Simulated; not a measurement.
PBE against r2SCAN: VO2

Consider VO₂ in the rutile structure (space group P4_2/mnm, No. 136; a = 4.584 Å, c = 2.839 Å; ferromagnetic).

(Cell as relaxed with PBE.)

Levels (PAW): PBE (420 eV, no spin-orbit coupling); r2SCAN (500 eV, without spin-orbit coupling).

Each level relaxes its own structure.

| quantity | PBE | r2SCAN |
|---|---|---|
| volume per atom | 9.94 Å³ | 9.72 Å³ |
| lattice parameter a | 458.4 pm | 454.0 pm |
| lattice parameter c | 283.9 pm | 283.0 pm |
| band gap | zero | zero |
| magnetic state | ferromagnetic | ferromagnetic |
| largest site moment | 0.83 μB | 0.89 μB |

PBE's volume per atom lies 0.22 Å³ above r2SCAN's (2.2 %); PBE's lattice parameter a lies 4.33 pm above r2SCAN's (1.0 %); PBE's lattice parameter c lies 0.83 pm above r2SCAN's (0.3 %); PBE's largest site moment lies 0.06 μB below r2SCAN's; both give no band gap, and both keep the ferromagnetic order they were started in. Neither level is exact; r2SCAN is the comparison here, not a measurement.

Real rutile VO₂ is the high-temperature phase, a paramagnetic metal without long-range magnetic order; on cooling it turns into a monoclinic insulator with paired V atoms. The ferromagnetic order here is a choice of the calculation, and other orders were not compared. No phonon test of stability was made. No Hubbard U is applied, and correlation can decide whether such a compound is a metal.
